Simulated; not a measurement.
Results of PBE-D4 (PAW) for LaC2 (I4/mmm, No. 139).

Run with plane-wave cutoff 500 eV, scalar-relativistic PAW data made under PBE.

Computed at the level's own relaxed cell.

### Question
Predict the equilibrium volume per atom, lattice parameter a and c axis length.

### Answer

equilibrium volume per atom: 16.67 Å³/atom
lattice parameter a: 3.911 Å
c axis length: 6.539 Å

Spin–orbit coupling is not included.

Static lattice: no zero-point or thermal effects.
